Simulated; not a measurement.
**diamond: the defect C vacancy + C vacancy + Bi interstitial**

Method: PBE, PAW (plane waves to 420 eV). A 3×3×3 supercell of 216 sites was used; the energies come from a 2×2×2 shifted sampling of its zone. Site at the start: a built cluster, 1.5 Å across. Charged cells carry a point-charge image correction with potential alignment at far atoms. Dielectric constants: PBE linear response of the host. Host gap at this level: 4.13 eV. These values are not converged in cell size to better than tenths of an eV. Levels are measured in PBE's own, too narrow, gap. Spin–orbit coupling is left out, which matters for these heavy elements. Each state is the lowest found from its start.

Formation energies E_f are given with the Fermi level at the valence-band maximum. Chemical conditions: host crystal and elements as references (Δμ(C) = 0.14 eV, Δμ(Bi) = 0.00 eV; Bi taken from its element, since no compound that bounds it was computed at this level; only phases computed here count, gases as isolated molecules at 0 K). Reference phases: Bi: rhombohedral Bi, C: graphite.

In every state Bi sits midway between the two emptied neighbouring carbon sites, 0.77 Å from each (a split vacancy), with six carbon atoms as its nearest neighbours.

| charge | moment (μB) | point group | largest move off a lattice site (Å) | image correction with alignment (eV) | E_f, host crystal and elements as references (eV) | above the lowest spin state (eV) |
|---|---|---|---|---|---|---|
| +1 | 2.0 | D3d | 0.23 | 0.49 | 12.91 | 0.00 |
| +1† | not spin-polarised | – | 0.23 | 0.48 | – | 0.13 |
| 0† | 1.0 | – | 0.23 | 0.00 | 13.68 | 0.00 |
| −1 | not spin-polarised | D3d | 0.22 | 0.08 | 15.36 | 0.00 |
| −1 | 0.0 | D3d | 0.22 | 0.08 | 15.36 | 0.00 |

† Not settled in this cell, so no level is given: charge 0: a level filled in part.

Point groups are those of the whole cell at tolerances of 0.03 and 0.1 Å ("near" where only the looser one holds); none is given for unsettled states.

Starting moments that weren't kept: charge −1 began with 2 μB and ended with 0.0.
